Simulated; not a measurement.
Base system: Co in the hcp (Mg type) structure (space group P6_3/mmc, No. 194; ferromagnetic; relaxed with 0.1 eV smearing).

```xyz
2
Lattice="2.4936 0.0000 0.0000 -1.2468 2.1595 0.0000 0.0000 0.0000 4.0367" Properties=species:S:1:pos:R:3 pbc="T T T"
Co     0.0000     1.4397     3.0275
Co     1.2468     0.7198     1.0092
```

Cartesian axes are those of the cell as printed.

All numbers come from an electronic-structure code, PBE, PAW, cutoff 420 eV, without spin-orbit coupling, earlier PAW set.

Before the change:

Shortest interatomic distance: 2.479 Å
Largest site moment: 1.69 μB
Pressure: 0.0 GPa

Perturbation: uniaxial strain ε_zz = −0.95 %, all other strain components held at zero; the atoms relax in the strained cell.

What does the calculation give for the shortest interatomic distance after the change?

The shortest interatomic distance decreases by 0.0156 Å (2.479 Å → 2.464 Å).

Predict the new largest site moment.

The largest site moment is nearly the same (1.69 μB against 1.67 μB).

What happens to the pressure?

The pressure (mean of the normal stresses, compression positive) goes from zero to 2.1 GPa.

Estimate the effect on the energy relative to the base.

The energy increases by 1.3 meV/atom.

Only the ferromagnetic order, which is that of real hcp cobalt, was run. No phonon test of stability was made.
